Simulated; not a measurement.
A structure of (C)8/(BN)12 zinc blende (110) superlattice on C off equilibrium:

```xyz
40
Lattice="2.5255 0.0000 0.0000 0.0000 3.5716 0.0000 0.0000 0.0000 25.6876" Properties=species:S:1:pos:R:3 pbc="T T T"
C      0.0000     0.0000     0.0000
C      1.2627     0.8929     0.0000
C      1.2627     1.7858     1.2627
C      0.0000     2.6787     1.2627
C      0.0000     0.0000     2.5255
C      1.2627     0.8929     2.5255
C      1.2627     1.7858     3.7882
C      0.0000     2.6787     3.7882
C      0.0000     0.0000     5.0509
C      1.2627     0.8929     5.0509
C      1.2627     1.7858     6.3137
C      0.0000     2.6787     6.3137
C      0.0000     0.0000     7.5764
C      1.2627     0.8929     7.5764
C      1.2627     1.7858     8.8391
C      0.0000     2.6787     8.8391
B      0.0000     0.0000    10.1199
N      1.2627     0.8929    10.1199
B      1.2627     1.7858    11.4187
N      0.0000     2.6787    11.4187
B      0.0000     0.0000    12.7175
N      1.2627     0.8929    12.7175
B      1.2627     1.7858    14.0163
N      0.0000     2.6787    14.0163
B      0.0000     0.0000    15.3152
N      1.2627     0.8929    15.3152
B      1.2627     1.7858    16.6140
N      0.0000     2.6787    16.6140
B      0.0000     0.0000    17.9128
N      1.2627     0.8929    17.9128
B      1.2627     1.7858    19.2116
N      0.0000     2.6787    19.2116
B      0.0000     0.0000    20.5104
N      1.2627     0.8929    20.5104
B      1.2627     1.7858    21.8092
N      0.0000     2.6787    21.8092
B      0.0000     0.0000    23.1080
N      1.2627     0.8929    23.1080
B      1.2627     1.7858    24.4068
N      0.0000     2.6787    24.4068
```

These are PBE (plane waves to 420 eV, PAW) values and carry that method's errors. No spin–orbit coupling. Its k-point mesh 9×7×1, Fermi–Dirac width 0.01 eV.

Q: What forces act on the atoms (eV/Å, in the order given), and what is the pressure?

A: 
```csv
atom,Fx,Fy,Fz
C1,0.000,-0.066,0.152
C2,0.000,-1.105,0.348
C3,0.000,-0.226,0.154
C4,0.000,-0.365,-0.361
C5,0.000,0.126,-0.087
C6,0.000,0.068,0.087
C7,0.000,-0.018,0.034
C8,0.000,-0.035,-0.041
C9,0.000,-0.018,-0.034
C10,0.000,-0.035,0.041
C11,0.000,0.126,0.087
C12,0.000,0.068,-0.087
C13,0.000,-0.226,-0.154
C14,0.000,-0.365,0.361
C15,0.000,-0.066,-0.152
C16,0.000,-1.105,-0.348
B17,0.000,0.039,0.487
N18,0.000,1.172,-0.010
B19,0.000,0.201,-0.004
N20,0.000,0.303,0.393
B21,0.000,-0.169,0.000
N22,0.000,0.036,-0.103
B23,0.000,-0.025,0.003
N24,0.000,0.075,0.037
B25,0.000,-0.073,0.000
N26,0.000,0.059,-0.013
B27,0.000,-0.059,0.000
N28,0.000,0.063,0.006
B29,0.000,-0.059,0.000
N30,0.000,0.063,-0.006
B31,0.000,-0.073,0.000
N32,0.000,0.059,0.013
B33,0.000,-0.025,-0.003
N34,0.000,0.075,-0.037
B35,0.000,-0.169,0.000
N36,0.000,0.036,0.103
B37,0.000,0.201,0.004
N38,0.000,0.303,-0.393
B39,0.000,0.039,-0.487
N40,0.000,1.172,0.010
```

Pressure: 4.83 GPa.
